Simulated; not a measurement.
# Step by step: formation energy of the neutral Mg_i in B (R-3m)

This concerns the formation energy of the neutral Mg_i in B (R-3m). Reaction: Mg (hcp) + 12 B (R-3m) → cell A.

A: a supercell of 12 sites of B (R-3m) with Mg off the lattice sites (18 B at 2.20–2.59 Å); spin state with PBE: run without spin.

Setting: static, neutral cells (PAW) whose structures rest at the PBE level. The program runs with its PAW set soft_1. Other levels take these structures. The lattices are those relaxed with PBE, so at other levels the solids can be strained, which adds to the spread. A dispersion term (D3(BJ), or D4 for r2SCAN) was computed beside these levels and is taken off wherever the name lacks it. Space groups of crystals are read within 0.01 Å. The cell is small for its defects, so this is an ordered compound on the host's lattice rather than an isolated defect.

Total energies of the cells in eV, at zero smearing width. They compare only within one column; the weights balance every element.

```tsv
cell	atoms	weight	r2SCAN	PBEsol
A: B:Mg_i	13	+1	-3801.99003	-3741.47910
Mg (hcp)	2	−1/2	-3852.80982	-3824.10326
B (R-3m)	12	−1	-1878.64555	-1832.02428
```

r2SCAN: (-3801.99003) − 1/2 × (-3852.80982) − (-1878.64555) = 3.060 eV.

PBEsol: (-3741.47910) − 1/2 × (-3824.10326) − (-1832.02428) = 2.597 eV.

What follows from the r2SCAN value: If an isolated defect cost as much as Mg does in this small, crowded cell, which wasn't tested, then with the reservoirs of the reaction as written, and without entropy terms or charged states, the share of sites that hold the defect in equilibrium would be exp(−3.06 eV/k_BT) = 3.8×10^-16 at 1000 K.
